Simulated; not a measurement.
## A computed series for BaAg2GeS4: response to strain

Take BaAg2GeS4 (space group I-42m, No. 121; a = 6.726 Å, c = 8.050 Å) as the base. Axes: x, y, z lie along a, b, c of the conventional cell.

Strains are applied to the cell and any free atomic positions relax; under biaxial strain the out-of-plane vector relaxes too.

Computed with an electronic-structure code, PBEsol, PAW, cutoff 420 eV, no spin-orbit coupling.

| biaxial strain, plane normal [001], relaxed out of plane (%) | out-of-plane strain (%) |
|---|---|
| -3 | 6.12 |
| -2.25 | ? |
| -1.5 | 2.73 |
| -0.75 | 1.27 |
| 0 | 0.00 |

**Question.** Fit ε⊥ = −νε + γε² (strains in %) to the rows shown and predict the withheld row.

**Answer.** Least squares on the printed values gives ν = 1.59 (the biaxial Poisson response) and γ = 0.150 (largest residual 0.01 %); this predicts 4.34 %, and the run gives 4.35 %, in agreement.

Whether these cells are dynamically stable was not tested.
